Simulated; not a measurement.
We look at the energy of configuration A over configuration B. The value is E(A) − E(B).

Cell A: a supercell of 48 sites of TiO2 (rutile, P4₂/mnm) with F on an O site (3 Ti at 2.04–2.33 Å); Mg on a Ti site (4 F at 1.97 Å and 2 O at 2.09–2.11 Å); Mg on a Ti site (2 O at 1.98 Å and 4 F at 1.99–2.03 Å); F on an O site (2 Mg at 2.03 Å and 1 Ti at 2.03 Å) and more; the closest two of these centres are 2.0 Å apart, the farthest 6.8 Å; spin state with PBE: run without spin, k-point mesh 7×4×1.
```xyz
48
Lattice="2.9639 0.0000 0.0000 0.0000 6.5667 0.0000 0.0000 0.0000 26.2666" Properties=species:S:1:pos:R:3 pbc="T T T"
Ti     0.0000     0.0000     3.2882
Ti     1.4819     0.0000    -0.0054
O      1.4819     6.5667     4.5158
O      1.4819     0.0000     1.9698
O      0.0000     4.5496     3.2475
O      0.0000     2.0171     3.2475
Ti     0.0000     3.2833    -0.0853
Ti     1.4819     3.2833     3.1025
O      1.4819     3.2833     1.2312
O      1.4819     3.2833     5.2385
O      0.0000     1.2970    -0.0118
O      0.0000     5.2697    -0.0118
Ti     0.0000     0.0000     9.9034
Ti     1.4819     0.0000     6.6425
O      1.4819     6.5667    11.0554
O      1.4819     0.0000     8.4638
O      0.0000     4.5752     9.7816
O      0.0000     1.9915     9.7816
Ti     0.0000     3.2833     6.3567
Ti     1.4819     3.2833    10.0879
F      1.4819     3.2833     7.7542
O      1.4819     3.2833    11.8214
O      0.0000     1.3246     6.5109
O      0.0000     5.2420     6.5109
Ti     0.0000     0.0000    16.3958
Mg     1.4819     0.0000    13.1414
O      1.4819     6.5667    17.7860
O      1.4819     0.0000    15.2507
O      0.0000     4.5506    16.4671
O      0.0000     2.0161    16.4671
Mg     0.0000     3.2833    13.1365
Ti     1.4819     3.2833    16.5540
F      1.4819     3.2833    14.5192
O      1.4819     3.2833    18.4659
F      0.0000     1.2975    13.2064
F      0.0000     5.2692    13.2064
Ti     0.0000     0.0000    22.9781
Ti     1.4819     0.0000    19.6648
O      1.4819     6.5667    24.2884
O      1.4819     0.0000    21.7477
O      0.0000     4.5553    22.9939
O      0.0000     2.0113    22.9939
Ti     0.0000     3.2833    19.7581
Ti     1.4819     3.2833    22.9642
O      1.4819     3.2833    21.0030
O      1.4819     3.2833    24.9691
O      0.0000     1.2964    19.7555
O      0.0000     5.2702    19.7555
```

Cell B: a supercell of 48 sites of TiO2 (rutile, P4₂/mnm) with two times F on an O site (2 Mg at 1.99 Å and 1 Ti at 2.12 Å); Mg on a Ti site (4 F at 1.98 Å and 2 O at 2.08 Å); Mg on a Ti site (6 F at 1.97–1.99 Å) and more; the closest two of these centres are 2.0 Å apart, the farthest 3.6 Å; spin state with PBE: run without spin, k-point mesh 7×4×1.
```yaml
crystal:
  lattice:
    - [2.96385, 0.00000, 0.00000]
    - [0.00000, 6.56666, 0.00000]
    - [0.00000, 0.00000, 26.26664]
  atoms:
    - { symbol: Ti, position: [0.00000, 0.00000, 0.12519] }
    - { symbol: Ti, position: [0.50000, 0.00000, 0.00000] }
    - { symbol: O, position: [0.50000, 0.00000, 0.17252] }
    - { symbol: O, position: [0.50000, 0.00000, 0.07552] }
    - { symbol: O, position: [0.00000, 0.69373, 0.12434] }
    - { symbol: O, position: [0.00000, 0.30627, 0.12434] }
    - { symbol: Ti, position: [0.00000, 0.50000, 0.00000] }
    - { symbol: Ti, position: [0.50000, 0.50000, 0.12279] }
    - { symbol: O, position: [0.50000, 0.50000, 0.04837] }
    - { symbol: O, position: [0.50000, 0.50000, 0.20035] }
    - { symbol: O, position: [0.00000, 0.19664, 0.00000] }
    - { symbol: O, position: [0.00000, 0.80336, 0.00000] }
    - { symbol: Ti, position: [0.00000, 0.00000, 0.37636] }
    - { symbol: Ti, position: [0.50000, 0.00000, 0.25148] }
    - { symbol: O, position: [0.50000, 0.00000, 0.42080] }
    - { symbol: O, position: [0.50000, 0.00000, 0.32387] }
    - { symbol: O, position: [0.00000, 0.69282, 0.37434] }
    - { symbol: O, position: [0.00000, 0.30718, 0.37434] }
    - { symbol: Ti, position: [0.00000, 0.50000, 0.24644] }
    - { symbol: Ti, position: [0.50000, 0.50000, 0.36895] }
    - { symbol: O, position: [0.50000, 0.50000, 0.29743] }
    - { symbol: F, position: [0.50000, 0.50000, 0.44964] }
    - { symbol: O, position: [0.00000, 0.19704, 0.24848] }
    - { symbol: O, position: [0.00000, 0.80296, 0.24848] }
    - { symbol: Ti, position: [0.00000, 0.00000, 0.62364] }
    - { symbol: Mg, position: [0.50000, 0.00000, 0.50000] }
    - { symbol: O, position: [0.50000, 0.00000, 0.67613] }
    - { symbol: O, position: [0.50000, 0.00000, 0.57920] }
    - { symbol: O, position: [0.00000, 0.69282, 0.62566] }
    - { symbol: O, position: [0.00000, 0.30718, 0.62566] }
    - { symbol: Mg, position: [0.00000, 0.50000, 0.50000] }
    - { symbol: Ti, position: [0.50000, 0.50000, 0.63105] }
    - { symbol: F, position: [0.50000, 0.50000, 0.55036] }
    - { symbol: O, position: [0.50000, 0.50000, 0.70257] }
    - { symbol: F, position: [0.00000, 0.20048, 0.50000] }
    - { symbol: F, position: [0.00000, 0.79952, 0.50000] }
    - { symbol: Ti, position: [0.00000, 0.00000, 0.87481] }
    - { symbol: Ti, position: [0.50000, 0.00000, 0.74852] }
    - { symbol: O, position: [0.50000, 0.00000, 0.92448] }
    - { symbol: O, position: [0.50000, 0.00000, 0.82748] }
    - { symbol: O, position: [0.00000, 0.69373, 0.87566] }
    - { symbol: O, position: [0.00000, 0.30627, 0.87566] }
    - { symbol: Ti, position: [0.00000, 0.50000, 0.75356] }
    - { symbol: Ti, position: [0.50000, 0.50000, 0.87721] }
    - { symbol: O, position: [0.50000, 0.50000, 0.79965] }
    - { symbol: O, position: [0.50000, 0.50000, 0.95163] }
    - { symbol: O, position: [0.00000, 0.19704, 0.75152] }
    - { symbol: O, position: [0.00000, 0.80296, 0.75152] }
```

Plane-wave PAW calculations with the program, its default PAW set, cutoff 420 eV, 500 eV for r2SCAN. The structures are at rest with PBE, within the held lattices; other levels are single points on them. HSE06 runs on coarser k-point meshes, mended by the PBE difference between the two meshes. Neutral cells; Fermi-Dirac smearing of at most 0.05 eV in the solids, energies taken to zero width. The lattices are those relaxed with PBE, so at other levels the solids can be strained, which adds to the spread. Larger cells are relaxed from a start prepared with the learned potential CHGNet, on a coarser mesh till forces fall under 0.03 eV/Å, which some starts already meet. A dispersion term (D3(BJ), or D4 for r2SCAN) was computed beside these levels and is taken off wherever the name lacks it. No zero-point or thermal terms. No structure search was made; lower ones may exist. Values are for these cell sizes. Cell A has symmetry Pmm2 within 0.02 Å and got no random move, so less symmetric positions, which may lie lower, weren't tried. Cell B has symmetry Pmmm within 0.02 Å and got no random move, so less symmetric positions, which may lie lower, weren't tried.

Question: What value does HSE06 give?

Answer: 0.73 eV for A less B, so B lies lower.

Question: List the value at the remaining levels and say how far they part.

Answer: 
| Level | value (eV) | less HSE06 |
|---|---|---|
| PBE | 0.69 | -0.04 |
| r2SCAN | 0.71 | -0.02 |

The levels shown span only 0.04 eV, too little to tell them apart.
